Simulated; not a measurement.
Starting geometry of a relaxation of a model of amorphous Si66N88 on silicon (001), as a machine-learned potential (CHGNet) left it. It is a model cell: composition and starting density were chosen by hand.

```yaml
crystal:
  lattice:
    - [11.60362, 0.00000, 0.00000]
    - [0.00000, 11.60362, 0.00000]
    - [0.00000, 0.00000, 25.57456]
  atoms:
    - { symbol: Si, position: [0.17436, 0.95583, 0.00056] }
    - { symbol: Si, position: [0.17100, 0.35714, 0.01004] }
    - { symbol: Si, position: [0.17607, 0.67742, 0.00723] }
    - { symbol: Si, position: [0.51195, 0.98102, 0.00724] }
    - { symbol: Si, position: [0.51053, 0.34489, 0.01701] }
    - { symbol: Si, position: [0.50236, 0.68738, 0.00447] }
    - { symbol: Si, position: [0.83245, 0.98573, 0.01272] }
    - { symbol: Si, position: [0.81440, 0.37220, 0.01889] }
    - { symbol: Si, position: [0.82445, 0.64480, 0.01682] }
    - { symbol: Si, position: [0.00692, 0.97647, 0.06026] }
    - { symbol: Si, position: [0.97968, 0.30977, 0.05952] }
    - { symbol: Si, position: [0.00345, 0.65700, 0.05562] }
    - { symbol: Si, position: [0.33870, 0.98755, 0.05459] }
    - { symbol: Si, position: [0.33340, 0.33028, 0.06329] }
    - { symbol: Si, position: [0.33876, 0.66802, 0.05960] }
    - { symbol: Si, position: [0.66691, 0.00964, 0.06436] }
    - { symbol: Si, position: [0.66158, 0.34287, 0.07409] }
    - { symbol: Si, position: [0.66069, 0.66951, 0.06576] }
    - { symbol: Si, position: [0.99685, 0.15185, 0.11452] }
    - { symbol: Si, position: [0.99993, 0.49565, 0.11337] }
    - { symbol: Si, position: [0.99933, 0.81900, 0.11431] }
    - { symbol: Si, position: [0.33486, 0.16003, 0.11274] }
    - { symbol: Si, position: [0.33559, 0.50010, 0.11582] }
    - { symbol: Si, position: [0.33575, 0.83134, 0.11435] }
    - { symbol: Si, position: [0.66443, 0.16864, 0.12060] }
    - { symbol: Si, position: [0.66346, 0.51047, 0.12324] }
    - { symbol: Si, position: [0.66468, 0.83821, 0.11693] }
    - { symbol: Si, position: [0.16685, 0.16583, 0.16541] }
    - { symbol: Si, position: [0.16574, 0.50049, 0.16711] }
    - { symbol: Si, position: [0.16600, 0.82989, 0.16666] }
    - { symbol: Si, position: [0.49786, 0.16730, 0.17370] }
    - { symbol: Si, position: [0.49697, 0.50084, 0.17505] }
    - { symbol: Si, position: [0.49733, 0.83540, 0.17135] }
    - { symbol: Si, position: [0.83250, 0.16175, 0.17192] }
    - { symbol: Si, position: [0.83510, 0.50237, 0.17185] }
    - { symbol: Si, position: [0.83261, 0.83389, 0.16888] }
    - { symbol: Si, position: [0.16431, 0.00012, 0.21822] }
    - { symbol: Si, position: [0.16953, 0.33535, 0.21964] }
    - { symbol: Si, position: [0.15798, 0.66723, 0.22183] }
    - { symbol: Si, position: [0.49389, 0.00072, 0.22641] }
    - { symbol: Si, position: [0.50891, 0.33479, 0.22949] }
    - { symbol: Si, position: [0.49253, 0.66942, 0.22621] }
    - { symbol: Si, position: [0.83140, 0.99536, 0.22507] }
    - { symbol: Si, position: [0.83096, 0.32974, 0.22514] }
    - { symbol: Si, position: [0.82780, 0.67463, 0.22437] }
    - { symbol: Si, position: [0.00511, 0.00611, 0.27426] }
    - { symbol: Si, position: [0.00070, 0.33669, 0.27316] }
    - { symbol: Si, position: [0.99425, 0.67723, 0.27801] }
    - { symbol: Si, position: [0.31968, 0.00239, 0.27527] }
    - { symbol: Si, position: [0.33568, 0.34118, 0.27458] }
    - { symbol: Si, position: [0.31730, 0.67669, 0.27719] }
    - { symbol: Si, position: [0.66508, 0.98677, 0.27814] }
    - { symbol: Si, position: [0.68225, 0.33966, 0.29089] }
    - { symbol: Si, position: [0.65749, 0.67189, 0.28039] }
    - { symbol: Si, position: [0.01507, 0.17271, 0.32711] }
    - { symbol: Si, position: [0.97427, 0.50300, 0.32444] }
    - { symbol: Si, position: [0.00507, 0.85368, 0.33314] }
    - { symbol: Si, position: [0.41242, 0.14262, 0.36324] }
    - { symbol: Si, position: [0.33209, 0.51050, 0.32624] }
    - { symbol: Si, position: [0.29225, 0.84373, 0.33129] }
    - { symbol: Si, position: [0.67072, 0.23474, 0.36938] }
    - { symbol: Si, position: [0.74970, 0.51984, 0.32705] }
    - { symbol: Si, position: [0.58004, 0.83691, 0.32609] }
    - { symbol: Si, position: [0.19457, 0.23431, 0.35661] }
    - { symbol: Si, position: [0.16965, 0.43640, 0.36662] }
    - { symbol: Si, position: [0.12019, 0.80021, 0.43210] }
    - { symbol: Si, position: [0.55307, 0.32273, 0.44112] }
    - { symbol: Si, position: [0.47418, 0.55497, 0.38878] }
    - { symbol: Si, position: [0.51248, 0.82933, 0.41659] }
    - { symbol: Si, position: [0.90098, 0.15366, 0.40108] }
    - { symbol: Si, position: [0.75949, 0.59002, 0.41046] }
    - { symbol: Si, position: [0.87228, 0.85448, 0.43924] }
    - { symbol: Si, position: [0.00950, 0.88194, 0.70501] }
    - { symbol: Si, position: [0.14044, 0.99289, 0.79527] }
    - { symbol: Si, position: [0.52680, 0.53079, 0.88076] }
    - { symbol: Si, position: [0.67762, 0.25985, 0.54309] }
    - { symbol: Si, position: [0.74461, 0.96957, 0.36163] }
    - { symbol: Si, position: [0.03850, 0.63799, 0.73252] }
    - { symbol: Si, position: [0.10148, 0.43800, 0.80669] }
    - { symbol: Si, position: [0.91159, 0.72611, 0.90550] }
    - { symbol: Si, position: [0.51135, 0.25149, 0.80839] }
    - { symbol: Si, position: [0.17097, 0.08354, 0.68910] }
    - { symbol: Si, position: [0.92516, 0.62337, 0.46851] }
    - { symbol: Si, position: [0.04926, 0.83291, 0.82242] }
    - { symbol: Si, position: [0.42219, 0.27280, 0.54001] }
    - { symbol: Si, position: [0.79569, 0.94608, 0.86071] }
    - { symbol: Si, position: [0.29454, 0.47614, 0.93725] }
    - { symbol: Si, position: [0.87166, 0.79340, 0.55292] }
    - { symbol: Si, position: [0.40283, 0.38601, 0.71008] }
    - { symbol: Si, position: [0.19626, 0.38708, 0.55900] }
    - { symbol: Si, position: [0.43891, 0.69829, 0.91601] }
    - { symbol: Si, position: [0.83438, 0.35251, 0.58669] }
    - { symbol: Si, position: [0.23979, 0.73153, 0.91921] }
    - { symbol: Si, position: [0.46561, 0.76978, 0.62475] }
    - { symbol: Si, position: [0.02907, 0.15516, 0.95712] }
    - { symbol: Si, position: [0.17964, 0.47158, 0.66770] }
    - { symbol: Si, position: [0.27257, 0.95034, 0.49424] }
    - { symbol: Si, position: [0.42958, 0.81145, 0.71829] }
    - { symbol: Si, position: [0.72845, 0.80613, 0.61461] }
    - { symbol: Si, position: [0.70954, 0.98947, 0.53621] }
    - { symbol: Si, position: [0.29432, 0.60475, 0.74789] }
    - { symbol: Si, position: [0.64931, 0.45648, 0.77468] }
    - { symbol: Si, position: [0.98534, 0.45653, 0.64353] }
    - { symbol: Si, position: [0.45780, 0.02600, 0.56545] }
    - { symbol: Si, position: [0.81797, 0.36229, 0.46003] }
    - { symbol: Si, position: [0.89930, 0.15051, 0.52005] }
    - { symbol: Si, position: [0.26386, 0.61377, 0.57652] }
    - { symbol: Si, position: [0.14949, 0.55069, 0.47334] }
    - { symbol: Si, position: [0.32265, 0.82559, 0.82517] }
    - { symbol: Si, position: [0.77023, 0.54760, 0.92669] }
    - { symbol: Si, position: [0.26210, 0.90622, 0.61626] }
    - { symbol: Si, position: [0.78192, 0.03363, 0.65912] }
    - { symbol: Si, position: [0.89476, 0.51299, 0.82456] }
    - { symbol: Si, position: [0.46684, 0.17293, 0.92875] }
    - { symbol: Si, position: [0.26551, 0.19275, 0.93849] }
    - { symbol: Si, position: [0.72574, 0.84978, 0.96078] }
    - { symbol: Si, position: [0.84603, 0.11082, 0.90830] }
    - { symbol: Si, position: [0.37870, 0.45379, 0.82166] }
    - { symbol: Si, position: [0.36554, 0.71723, 0.47649] }
    - { symbol: Si, position: [0.33609, 0.45316, 0.46778] }
    - { symbol: Si, position: [0.91227, 0.26317, 0.85109] }
    - { symbol: Si, position: [0.08317, 0.81786, 0.61631] }
    - { symbol: Si, position: [0.02350, 0.57744, 0.57151] }
    - { symbol: Si, position: [0.22012, 0.12400, 0.57017] }
    - { symbol: Si, position: [0.59188, 0.21820, 0.72201] }
    - { symbol: Si, position: [0.37964, 0.03994, 0.76286] }
    - { symbol: Si, position: [0.83054, 0.06690, 0.75873] }
    - { symbol: Si, position: [0.24985, 0.27166, 0.74904] }
    - { symbol: Si, position: [0.64539, 0.30858, 0.90868] }
    - { symbol: Si, position: [0.60879, 0.00981, 0.75981] }
    - { symbol: Si, position: [0.53652, 0.90358, 0.91071] }
    - { symbol: Si, position: [0.03108, 0.26315, 0.62306] }
    - { symbol: Si, position: [0.99904, 0.25676, 0.73807] }
    - { symbol: Si, position: [0.61687, 0.40175, 0.65019] }
    - { symbol: Si, position: [0.01876, 0.97840, 0.51532] }
    - { symbol: Si, position: [0.53460, 0.58139, 0.68541] }
    - { symbol: Si, position: [0.49957, 0.84087, 0.51596] }
    - { symbol: Si, position: [0.53001, 0.61009, 0.56663] }
    - { symbol: N, position: [0.20073, 0.59369, 0.94365] }
    - { symbol: N, position: [0.24602, 0.81655, 0.46915] }
    - { symbol: N, position: [0.77117, 0.49280, 0.79864] }
    - { symbol: N, position: [0.36569, 0.14236, 0.55130] }
    - { symbol: N, position: [0.25002, 0.48016, 0.60748] }
    - { symbol: N, position: [0.21016, 0.45385, 0.43173] }
    - { symbol: N, position: [0.05830, 0.18798, 0.68262] }
    - { symbol: N, position: [0.40655, 0.53350, 0.71369] }
    - { symbol: N, position: [0.56231, 0.26542, 0.96430] }
    - { symbol: N, position: [0.52502, 0.22421, 0.39046] }
    - { symbol: N, position: [0.35533, 0.91461, 0.55338] }
    - { symbol: N, position: [0.53005, 0.72701, 0.68530] }
    - { symbol: N, position: [0.19531, 0.77087, 0.85494] }
    - { symbol: N, position: [0.01525, 0.88875, 0.45938] }
    - { symbol: N, position: [0.77623, 0.24559, 0.88616] }
    - { symbol: N, position: [0.81881, 0.50735, 0.98649] }
    - { symbol: N, position: [0.38443, 0.32444, 0.77962] }
    - { symbol: N, position: [0.50620, 0.12811, 0.77089] }
    - { symbol: N, position: [0.90245, 0.18915, 0.78221] }
    - { symbol: N, position: [0.48824, 0.93064, 0.74579] }
    - { symbol: N, position: [0.73098, 0.98959, 0.79773] }
    - { symbol: N, position: [0.64128, 0.49022, 0.70742] }
    - { symbol: N, position: [0.22739, 0.04900, 0.62880] }
    - { symbol: N, position: [0.56561, 0.84782, 0.97812] }
    - { symbol: N, position: [0.99057, 0.88235, 0.56687] }
    - { symbol: N, position: [0.91165, 0.83604, 0.85734] }
    - { symbol: N, position: [0.29655, 0.96771, 0.80612] }
    - { symbol: N, position: [0.18308, 0.81152, 0.97185] }
    - { symbol: N, position: [0.57397, 0.77535, 0.57663] }
    - { symbol: N, position: [0.64331, 0.86753, 0.38738] }
    - { symbol: N, position: [0.50990, 0.30104, 0.67796] }
    - { symbol: N, position: [0.52200, 0.50680, 0.81233] }
    - { symbol: N, position: [0.74740, 0.13042, 0.52731] }
    - { symbol: N, position: [0.56289, 0.98236, 0.52133] }
    - { symbol: N, position: [0.13216, 0.67942, 0.58611] }
    - { symbol: N, position: [0.16195, 0.03524, 0.52102] }
    - { symbol: N, position: [0.28547, 0.13326, 0.73015] }
    - { symbol: N, position: [0.91544, 0.65002, 0.53601] }
    - { symbol: N, position: [0.72038, 0.95993, 0.60946] }
    - { symbol: N, position: [0.16562, 0.07983, 0.95733] }
    - { symbol: N, position: [0.06942, 0.65748, 0.44905] }
    - { symbol: N, position: [0.83876, 0.70957, 0.43346] }
    - { symbol: N, position: [0.79573, 0.89085, 0.50036] }
    - { symbol: N, position: [0.79687, 0.71836, 0.95448] }
    - { symbol: N, position: [0.62706, 0.30512, 0.77395] }
    - { symbol: N, position: [0.54844, 0.27381, 0.50827] }
    - { symbol: N, position: [0.12052, 0.30358, 0.77591] }
    - { symbol: N, position: [0.44636, 0.82901, 0.86760] }
    - { symbol: N, position: [0.98394, 0.17182, 0.89124] }
    - { symbol: N, position: [0.46589, 0.44375, 0.43876] }
    - { symbol: N, position: [0.17664, 0.59896, 0.70642] }
    - { symbol: N, position: [0.14835, 0.83430, 0.36622] }
    - { symbol: N, position: [0.39380, 0.66663, 0.59016] }
    - { symbol: N, position: [0.87807, 0.98073, 0.70698] }
    - { symbol: N, position: [0.87465, 0.59219, 0.88199] }
    - { symbol: N, position: [0.55115, 0.52070, 0.62122] }
    - { symbol: N, position: [0.05338, 0.26639, 0.00281] }
    - { symbol: N, position: [0.11991, 0.97246, 0.72418] }
    - { symbol: N, position: [0.31320, 0.35594, 0.51721] }
    - { symbol: N, position: [0.26226, 0.35583, 0.69366] }
    - { symbol: N, position: [0.69546, 0.31259, 0.61034] }
    - { symbol: N, position: [0.68486, 0.89366, 0.89619] }
    - { symbol: N, position: [0.87703, 0.90076, 0.37402] }
    - { symbol: N, position: [0.45347, 0.68034, 0.42614] }
    - { symbol: N, position: [0.37005, 0.85919, 0.65778] }
    - { symbol: N, position: [0.97939, 0.39317, 0.84496] }
    - { symbol: N, position: [0.86222, 0.49871, 0.44451] }
    - { symbol: N, position: [0.34619, 0.74229, 0.76540] }
    - { symbol: N, position: [0.77507, 0.36402, 0.52422] }
    - { symbol: N, position: [0.89117, 0.08876, 0.97120] }
    - { symbol: N, position: [0.15509, 0.25521, 0.58314] }
    - { symbol: N, position: [0.43105, 0.85032, 0.35853] }
    - { symbol: N, position: [0.39309, 0.45264, 0.88782] }
    - { symbol: N, position: [0.23084, 0.34569, 0.94725] }
    - { symbol: N, position: [0.68112, 0.09462, 0.70858] }
    - { symbol: N, position: [0.02010, 0.77462, 0.75615] }
    - { symbol: N, position: [0.53048, 0.23907, 0.87158] }
    - { symbol: N, position: [0.65124, 0.46582, 0.90761] }
    - { symbol: N, position: [0.01672, 0.55052, 0.78482] }
    - { symbol: N, position: [0.28927, 0.59170, 0.50233] }
    - { symbol: N, position: [0.32215, 0.21793, 0.31877] }
    - { symbol: N, position: [0.75908, 0.11336, 0.38173] }
    - { symbol: N, position: [0.91847, 0.22542, 0.58267] }
    - { symbol: N, position: [0.25079, 0.51297, 0.80105] }
    - { symbol: N, position: [0.49671, 0.03238, 0.94080] }
    - { symbol: N, position: [0.91376, 0.23985, 0.45706] }
    - { symbol: N, position: [0.09059, 0.47597, 0.52653] }
    - { symbol: N, position: [0.69504, 0.32890, 0.42355] }
```

Computed with PBE, scalar-relativistic without spin-orbit coupling (plane waves to 420 eV, PAW). Sampling: the zone centre alone; Fermi-Dirac width 0.05 eV; no spin polarisation. One k-point is coarse where levels lie close to the Fermi energy, as here: forces can move by some tenths of an eV/Å on a denser mesh. The cell may change along c alone.

Cut-offs for bonds: Si-Si 2.60 Å, Si-N 2.22 Å, N-N 1.70 Å. Two cations that share two anions don't count as bonded, nor two that share one unless they lie closer than Si-Si 2.38 Å.

Task: What does the relaxation do?

Result: The energy falls by 47 meV/atom in 22 steps, and the largest force component goes from 2.45 to 0.028 eV/Å. The calculation finished and met its thresholds. The volume changes by -1.6 %, to 3389.9 Å³ (the energy change holds a step of up to some meV/atom where a fresh plane-wave basis is taken at the new cell). Stress components of up to 2.7 GPa stay. Mean coordination at one set of cut-offs (metal atoms count anions alone where O, N, F or Cl are present; crystal and film together): Si 3.82 to 3.82, N 3.08 to 3.08. A later run seeded with moments kept them and lay lower, so this end isn't the lowest state found.

Task: Which 6 atoms move most, and how (Å, apart from the cell's own change and a common shift)?

Result: 
```csv
atom,dx,dy,dz
Si112,0.53,0.04,-0.46
Si68,0.49,0.20,0.27
Si5,-0.39,0.42,-0.18
Si8,-0.43,-0.14,-0.34
Si115,0.13,0.02,0.53
Si104,0.17,0.19,0.45
```
